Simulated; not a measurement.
## H2O on the 1x1 (110) surface of zinc-blende GaAs (cut with top plane As + Ga), one in a 2x1 cell, started at the site 'bridge As-Ga (span 5.0 Å)'

Host crystal: zinc-blende GaAs, with a band gap (PBE, scalar-relativistic without spin-orbit coupling).

Calculation: HSE06, at the PBE geometry (plane waves to 420 eV, PAW).

Model: 23-atom slab, 8.6 Å thick at the start under the adsorbate (thin: gaps and levels are the slab's own), 2x3x1 mesh, Fermi-Dirac 0.01 eV, dipole correction, single point; no symmetry held, on the structure that PBE left; no spin, no spin-orbit, no U, no dispersion correction. At the end it is bonded to Ga. In PBE it is, or lies within 0.03 eV of, the lowest of the starts that converged; the order may differ at this level.

The adsorption energy against H2O(g) at the same level is -0.69 eV and the change of the step from the bottom to the top vacuum level, against the clean slab is -0.22 eV. The height of the binding atom over the mean of the host atoms within 0.3 Å of the top one comes out as 1.114 Å and the nearest host atoms of the binding atom is Ga at 2.22 Å, As at 3.43 Å, As at 3.64 Å. The note is in the relaxation the adsorbate left its starting site by 1.1 Å. The cost is roughly 2.2 core-hours.

A negative adsorption energy means that the adsorbate is more stable on the surface than in its reference.
